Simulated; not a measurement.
**HgSe: Hg → Cd**

The parent structure is HgSe in the zinc blende structure (space group F-43m, No. 216; a = 6.260 Å).

Now apply this change: Cd takes the place of Hg on all its sites, then cell and atoms are relaxed.

Method: PBE, spin-orbit coupling left out. k-mesh 9×9×9 (Γ-centred); smearing 0.05 eV (Fermi–Dirac), for the changed cell.

The density decreases by 2.23 g/cm³ (7.57 g/cm³ → 5.34 g/cm³) and the space group is still F-43m (No. 216). The shortest interatomic distance drops by 2.8 pm (271.1 pm → 268.3 pm) and the band gap changes from zero to 0.49 eV. The electron mass is 0.052 mₑ (at Γ) and the hole mass (degenerate bands, along [100]) amounts to 0.054, 0.73, 0.73 mₑ (at Γ).

Final structure:

```yaml
crystal:
  lattice:
    - [0.00000, 3.09819, 3.09819]
    - [3.09819, 0.00000, 3.09819]
    - [3.09819, 3.09819, 0.00000]
  atoms:
    - { symbol: Se, position: [0.25000, 0.25000, 0.25000] }
    - { symbol: Cd, position: [0.00000, 0.00000, 0.00000] }
```

Spin-orbit coupling, missing from the scalar runs, can matter with Hg. Masses are band curvatures over ±0.01 Å⁻¹ around the edge. Stability against distortions was not tested. The final runs are not spin-polarised. The zero gap of HgSe is real: it is a semimetal with inverted bands. For CdSe, PBE gives far too small a gap, and with it too light an electron mass.
